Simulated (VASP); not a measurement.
# GaAs: band gap against strain

GaAs (zinc blende, F-43m, 22.018 Å³/atom and stress up to 0.20 GPa in the relaxed cell, cube axes along x, y and z) under an engineering shear γ in the xy plane. LDA in VASP (plane waves, PAW), 480 eV, 10×10×10 Γ-centred mesh, Gaussian smearing 0.05 eV; ions are relaxed, or left where forces stay under 0.02 eV/Å, within the symmetry of each cell. Gaps are the smallest on the run's k-mesh, which can miss an edge that lies off it, without spin-orbit coupling; in all rows the valence edge lies at Γ and the conduction edge at Γ.

Here s stands for strain and Eg for gap.

| strain (%) | gap (eV) |
|---|---|
| 0.00 | 0.526 |
| 0.50 | 0.506 |
| 1.00 | 0.483 |
| 1.50 | 0.460 |
| 3.00 | ? |

Fit Eg of the 4 rows that show it with a straight line. Means: s 0.75000, Eg 0.4938. About the means, the sum of products is -0.055250 and the sum of squares of s is 1.2500; the slope is their ratio. Least squares gives Eg = 0.5269 - 0.04420·s. Residuals (row less fit): -0.0009, 0.0012, 0.0003, -0.0006; standard error 0.0012 (degrees of freedom: 2). Over these rows the gap moves by -4.4 ± 0.1 eV per unit strain.

Q: What does the fit predict for Eg at s = 3.00, and how far is the calculated value from it?

A: Eg = 0.5269 - 0.04420 × 3.0 = 0.3943 eV. The calculation gives 0.384 eV, 0.0103 eV below the prediction (7.3 % of the range of Eg in the table). The row lies outside the fitted rows, so this is an extrapolation. From the scatter of the fitted rows alone, a prediction at this place has a standard error of 0.0027 eV, so the miss is 3.8 times that.

A polynomial of degree 2 through the 6 other runs of the series gives 0.384 there, so most of the miss is curvature that the fit leaves out. Spin-orbit coupling is left out, which can shift this property for GaAs. Rows are the converged runs of the series near zero and its far end, less any whose ions stayed unrelaxed beside relaxed ones; series whose fitted rows scatter by over a few per cent of the range, as at a crossing or softening among them, aren't shown in this form. Most that stay on the fit to the last digits aren't either.
